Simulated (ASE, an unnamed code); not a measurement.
A thermal frame of CoSi2 (fluorite type), cell Co32Si64, started from the crystal [in the CHGNet run: it stayed crystalline; mean temperature 1470 K (target 1470 K); density 4.68 g/cm³, volume +6 % from the start crystal's], from MD with the machine-learned potential CHGNet 0.3.0 in ASE at 1470 K. Calculation: LDA (plane waves, PAW; the unnamed code).

| Quantity | Result |
|---|---|
| plane-wave cutoff | 420 eV |
| k-points | one point, (1/4, 1/4, 1/4) |
| Fermi-Dirac width | 0.127 eV |
| spin | not polarised; no spin-orbit coupling |

A check of the k-sampling: on the last frame of the same run a denser mesh moved the PBE forces by 0.031 eV/Å rms, the static pressure by 0.07 GPa and the free energy by 2 meV/atom. CHGNet's forces on these frames are only 0.71 times the DFT ones, so the atoms are displaced more than DFT's own dynamics would at this temperature.

```
CELL_PARAMETERS angstrom
     10.93609     0.00000     0.00000
      0.00000    10.93609     0.00000
      0.00000     0.00000    10.93609
ATOMIC_POSITIONS crystal
  Co 0.96091 0.01301 0.98132
  Si 0.10083 0.41473 0.35235
  Si 0.10958 0.16600 0.39241
  Co 0.96194 0.27459 0.23216
  Si 0.11790 0.17340 0.12783
  Si 0.10087 0.38308 0.11667
  Co 0.21196 0.02710 0.23370
  Si 0.32493 0.38024 0.14917
  Si 0.33304 0.13284 0.13087
  Co 0.20709 0.27842 0.98304
  Si 0.35401 0.11887 0.39080
  Si 0.32087 0.37261 0.39891
  Co 0.00122 0.00981 0.51514
  Si 0.07581 0.37559 0.88519
  Si 0.08756 0.12975 0.88874
  Co 0.94150 0.24839 0.77898
  Si 0.13105 0.14361 0.65451
  Si 0.13678 0.40313 0.64218
  Co 0.23212 0.00327 0.78477
  Si 0.38412 0.35441 0.65566
  Si 0.36083 0.13105 0.64215
  Co 0.25039 0.25122 0.52101
  Si 0.32510 0.12144 0.93135
  Si 0.37895 0.34007 0.87211
  Co 0.98928 0.54032 0.02400
  Si 0.10933 0.90503 0.38337
  Si 0.08930 0.66952 0.39416
  Co 0.99587 0.78173 0.24694
  Si 0.10030 0.65959 0.12082
  Si 0.13128 0.91189 0.09894
  Co 0.23700 0.51964 0.27195
  Si 0.36518 0.86813 0.12762
  Si 0.34482 0.63147 0.13885
  Co 0.23842 0.76565 0.01575
  Si 0.36755 0.60333 0.40239
  Si 0.38223 0.82906 0.37163
  Co 0.01443 0.52356 0.51711
  Si 0.09502 0.87067 0.87761
  Si 0.10867 0.64637 0.87823
  Co 0.97356 0.77139 0.74344
  Si 0.13709 0.63483 0.61823
  Si 0.10747 0.89595 0.63553
  Co 0.23620 0.47029 0.79073
  Si 0.34770 0.87031 0.65865
  Si 0.37190 0.60946 0.64328
  Co 0.27193 0.75993 0.53047
  Si 0.36281 0.62308 0.90520
  Si 0.34616 0.87077 0.90505
  Co 0.47874 0.98979 0.02849
  Si 0.61953 0.39461 0.38535
  Si 0.61362 0.13450 0.38167
  Co 0.48229 0.27689 0.24862
  Si 0.63097 0.14956 0.14415
  Si 0.59605 0.38928 0.12996
  Co 0.73757 0.00403 0.27925
  Si 0.85401 0.43144 0.18004
  Si 0.84299 0.10208 0.13768
  Co 0.77583 0.28255 0.06191
  Si 0.89720 0.14858 0.36781
  Si 0.86716 0.40011 0.42879
  Co 0.47450 0.98067 0.51275
  Si 0.62723 0.31417 0.90238
  Si 0.60129 0.07789 0.86478
  Co 0.49946 0.20443 0.77086
  Si 0.62233 0.10503 0.61006
  Si 0.59288 0.35801 0.65538
  Co 0.75466 0.00386 0.76137
  Si 0.86495 0.37547 0.64712
  Si 0.86637 0.13393 0.64407
  Co 0.74381 0.25206 0.50969
  Si 0.81801 0.13768 0.87881
  Si 0.84445 0.38902 0.87481
  Co 0.48380 0.47052 0.98651
  Si 0.60691 0.85596 0.36388
  Si 0.58369 0.62010 0.41240
  Co 0.49914 0.69732 0.25972
  Si 0.57832 0.61972 0.10983
  Si 0.58386 0.85237 0.14701
  Co 0.71985 0.52069 0.26851
  Si 0.84605 0.87524 0.11027
  Si 0.85130 0.65735 0.11678
  Co 0.71493 0.73713 0.98788
  Si 0.83362 0.66289 0.36836
  Si 0.88468 0.92603 0.39213
  Co 0.48384 0.46193 0.52169
  Si 0.58495 0.85662 0.89620
  Si 0.58748 0.59263 0.86514
  Co 0.47872 0.74922 0.75706
  Si 0.61772 0.64430 0.63215
  Si 0.59036 0.89083 0.64348
  Co 0.72860 0.51747 0.73696
  Si 0.86632 0.89060 0.62738
  Si 0.87033 0.62436 0.61186
  Co 0.73255 0.76548 0.51059
  Si 0.84357 0.63630 0.86586
  Si 0.82972 0.85500 0.87631
```

Task: Give the forces on atoms 3, 13, 16, 28, 51, 60, 63, 65, 82, 91 (eV/Å), the static pressure (no kinetic part).

Result: 
```
atom              Fx Fy Fz
----  --------------------
Si3    0.937 -1.054 -0.501
Co13     0.449 3.174 0.594
Co16     3.118 0.743 0.136
Co28    -1.320 0.478 0.489
Si51   -0.540 0.387 -0.107
Si60  -0.481 -0.040 -2.250
Si63   -0.161 -0.796 1.639
Si65    -0.285 1.129 0.843
Co82    -0.860 0.097 1.707
Co91    0.930 -1.709 0.358
```
- static pressure (no kinetic part): -7.14 GPa
